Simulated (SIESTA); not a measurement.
A working SIESTA input for a hypothetical arrangement of YSi2Ir2 (I4/mmm, 5 atoms in the cell; Ir and Si have swapped sites relative to the known ThCr2Si2-type phase) (DFT, GGA PBEsol, numerical atomic orbitals DZP, PseudoDojo PBEsol standard norm-conserving potentials (rewritten from UPF to PSML)):

```
# files in the folder: Y.psml Si.psml Ir.psml (PseudoDojo PBEsol standard)
SystemName  Y(SiIr)2
SystemLabel Y(SiIr)2

NumberOfAtoms                5
NumberOfSpecies              3
%block ChemicalSpeciesLabel
  1 39 Y
  2 14 Si
  3 77 Ir
%endblock ChemicalSpeciesLabel
LatticeConstant              1.0 Ang
%block LatticeVectors
    -2.094805000    2.094805000    4.971230000
     2.094805000   -2.094805000    4.971230000
     2.094805000    2.094805000   -4.971230000
%endblock LatticeVectors
AtomicCoordinatesFormat      Ang
%block AtomicCoordinatesAndAtomicSpecies
     0.000000000    0.000000000    0.000000000  1
     0.000000000    2.094805000    2.485615000  2
     2.094805000    0.000000000    2.485615000  2
    -0.000000000    0.000000000    6.275581327  3
     0.000000000   -0.000000000    3.666878673  3
%endblock AtomicCoordinatesAndAtomicSpecies

XC.functional                GGA
XC.authors                   PBEsol
PAO.BasisSize                DZP
PAO.EnergyShift              0.01 Ry
MeshCutoff                   400 Ry
%block kgrid.MonkhorstPack
    8   0   0  0.0
    0   8   0  0.0
    0   0   8  0.0
%endblock kgrid.MonkhorstPack
OccupationFunction           FD
ElectronicTemperature        0.1 eV

MaxSCFIterations             150
SCF.Mixer.Method             Pulay
SCF.Mixer.Weight             0.25
SCF.Mixer.History            8
SCF.DM.Tolerance             1.0E-04
Diag.ParallelOverK           true
WriteForces                  true
Charge.Mulliken              end
```

The run converged in 12 iterations: free energy E − TS -7592.7978 eV; Fermi level (on the code's own zero) -3.95 eV; pressure -5.61 GPa; largest force (vector length) 0.267 eV/Å. Each of these slips is then made, one at a time:

(1)
```diff
-PAO.BasisSize                DZP
+PAO.BasisSize                SZ
```

(2)
```diff
-MeshCutoff                   400 Ry
+MeshCutoff                   400
```

**Question.** What happens in each case?

**Answer.** 
(1) A minimal basis. The run converged in 10 iterations without an error; against the sound input the pressure goes from -5.61 to -6.87 GPa and the largest force goes from 0.267 to 0.495 eV/Å.

(2) An energy without its unit. The program stopped before any SCF iteration.

The starting cell comes from a database of computed structures (which also holds hypothetical and non-ambient phases and stackings), without a prior relaxation at this level. Spin polarisation is off. Values carry the incompleteness of an atom-centred basis. In the base run, with a pressure of about -6 GPa the cell is away from its equilibrium volume at this level.

Left out of this page: 5 runs of the series outside the window shown, repeating another row's setting, or not comparable.
